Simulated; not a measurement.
Starting geometry of a relaxation of a model of amorphous silicon oxide (Si$_{24}$O$_{47}$), as a machine-learned potential (CHGNet) and a short ab initio anneal left it, thermal displacements included (the thermostat lags, so the frame can be far hotter than the set 300 K). It is a model cell: composition and starting density were chosen by hand, and all elements were melted together. Formal charges leave 2 electrons over.

```yaml
crystal:
  lattice:
    - [10.10334, 0.00000, 0.00000]
    - [0.00000, 10.10334, 0.00000]
    - [0.00000, 0.00000, 10.10334]
  atoms:
    - { symbol: Si, position: [0.82410, 0.00858, 0.11485] }
    - { symbol: Si, position: [0.72217, 0.84960, 0.35442] }
    - { symbol: Si, position: [0.82443, 0.33160, 0.58503] }
    - { symbol: Si, position: [0.86238, 0.49740, 0.09978] }
    - { symbol: Si, position: [0.36976, 0.77708, 0.67848] }
    - { symbol: Si, position: [0.20827, 0.29933, 0.52769] }
    - { symbol: Si, position: [0.15361, 0.88943, 0.27926] }
    - { symbol: Si, position: [0.54977, 0.14615, 0.18895] }
    - { symbol: Si, position: [0.98445, 0.15327, 0.66987] }
    - { symbol: Si, position: [0.13866, 0.43904, 0.01920] }
    - { symbol: Si, position: [0.08324, 0.86607, 0.76259] }
    - { symbol: Si, position: [0.35680, 0.97245, 0.00619] }
    - { symbol: Si, position: [0.98379, 0.45135, 0.38771] }
    - { symbol: Si, position: [0.61189, 0.36544, 0.03148] }
    - { symbol: Si, position: [0.98650, 0.74516, 0.48256] }
    - { symbol: Si, position: [0.63378, 0.92794, 0.87617] }
    - { symbol: Si, position: [0.17794, 0.73553, 0.03136] }
    - { symbol: Si, position: [0.30443, 0.47967, 0.74451] }
    - { symbol: Si, position: [0.69192, 0.05263, 0.58873] }
    - { symbol: Si, position: [0.41325, 0.82345, 0.38777] }
    - { symbol: Si, position: [0.61405, 0.41209, 0.76423] }
    - { symbol: Si, position: [0.66135, 0.62728, 0.94318] }
    - { symbol: Si, position: [0.12568, 0.12772, 0.10886] }
    - { symbol: Si, position: [0.45999, 0.12615, 0.47298] }
    - { symbol: O, position: [0.84655, 0.36661, 0.43552] }
    - { symbol: O, position: [0.23454, 0.41256, 0.88896] }
    - { symbol: O, position: [0.42573, 0.03856, 0.14015] }
    - { symbol: O, position: [0.43451, 0.97405, 0.44862] }
    - { symbol: O, position: [0.94418, 0.33084, 0.69156] }
    - { symbol: O, position: [0.65281, 0.30169, 0.87940] }
    - { symbol: O, position: [0.55486, 0.11578, 0.60902] }
    - { symbol: O, position: [0.08740, 0.86462, 0.41855] }
    - { symbol: O, position: [0.48000, 0.97959, 0.89066] }
    - { symbol: O, position: [0.96933, 0.07178, 0.10688] }
    - { symbol: O, position: [0.29602, 0.63395, 0.71810] }
    - { symbol: O, position: [0.08674, 0.81557, 0.14409] }
    - { symbol: O, position: [0.75861, 0.00962, 0.96110] }
    - { symbol: O, position: [0.51001, 0.26674, 0.08387] }
    - { symbol: O, position: [0.55144, 0.52524, 0.01129] }
    - { symbol: O, position: [0.03898, 0.60012, 0.46311] }
    - { symbol: O, position: [0.20481, 0.42276, 0.62689] }
    - { symbol: O, position: [0.38271, 0.72468, 0.50777] }
    - { symbol: O, position: [0.70890, 0.95170, 0.73170] }
    - { symbol: O, position: [0.17685, 0.58224, 0.08405] }
    - { symbol: O, position: [0.57508, 0.78558, 0.34637] }
    - { symbol: O, position: [0.97222, 0.44280, 0.99882] }
    - { symbol: O, position: [0.99290, 0.79068, 0.63605] }
    - { symbol: O, position: [0.93965, 0.49825, 0.23846] }
    - { symbol: O, position: [0.45443, 0.42084, 0.72273] }
    - { symbol: O, position: [0.64970, 0.78321, 0.93838] }
    - { symbol: O, position: [0.67632, 0.34811, 0.62076] }
    - { symbol: O, position: [0.30235, 0.82780, 0.28570] }
    - { symbol: O, position: [0.34548, 0.24177, 0.48141] }
    - { symbol: O, position: [0.53478, 0.18686, 0.34070] }
    - { symbol: O, position: [0.24334, 0.87873, 0.71447] }
    - { symbol: O, position: [0.83874, 0.14311, 0.58224] }
    - { symbol: O, position: [0.10610, 0.35570, 0.41673] }
    - { symbol: O, position: [0.02977, 0.02645, 0.77574] }
    - { symbol: O, position: [0.31109, 0.81076, 0.98980] }
    - { symbol: O, position: [0.79711, 0.62395, 0.03711] }
    - { symbol: O, position: [0.75521, 0.37072, 0.11456] }
    - { symbol: O, position: [0.69078, 0.54664, 0.79761] }
    - { symbol: O, position: [0.14454, 0.29383, 0.12387] }
    - { symbol: O, position: [0.70771, 0.10548, 0.19568] }
    - { symbol: O, position: [0.21422, 0.06440, 0.98570] }
    - { symbol: O, position: [0.17379, 0.04839, 0.24581] }
    - { symbol: O, position: [0.69962, 0.98445, 0.43994] }
    - { symbol: O, position: [0.82705, 0.89366, 0.22267] }
    - { symbol: O, position: [0.11001, 0.16801, 0.56986] }
    - { symbol: O, position: [0.07942, 0.74645, 0.87910] }
    - { symbol: O, position: [0.83786, 0.75610, 0.43323] }
```

Level of theory: PBE, scalar-relativistic without spin-orbit coupling (plane waves to 420 eV, PAW). Sampling: the zone centre alone; Fermi-Dirac width 0.02 eV; no spin polarisation. The cell may change its volume, not its shape.

Bonds are counted up to Si-Si 2.60 Å, Si-O 1.96 Å, O-O 1.58 Å. Two cations that share two anions don't count as bonded, nor two that share one unless they lie closer than Si-Si 2.38 Å.

What does the relaxation do?

The energy falls by 135 meV/atom in 12 steps, and the largest force component goes from 5.00 to 0.019 eV/Å. Self-consistency was reached. The volume changes by -1.7 %, to 1014.2 Å³ (the energy change holds a step of up to some meV/atom where a fresh plane-wave basis is taken at the new cell). Stress components of up to 1.7 GPa stay. Mean coordination at one set of cut-offs (metal atoms count anions alone where O, N, F or Cl are present): Si 3.96 to 3.96, O 2.02 to 2.02. A later run seeded with moments lost them.

Which 6 atoms move most, and how (Å, apart from the cell's own change and a common shift)?


```tsv
atom	dx	dy	dz
O25	0.41	0.14	0.40
O29	0.10	-0.40	0.38
O64	-0.05	0.25	-0.41
O38	-0.12	0.23	0.36
O51	0.21	0.29	0.24
O30	-0.34	0.25	0.11
```
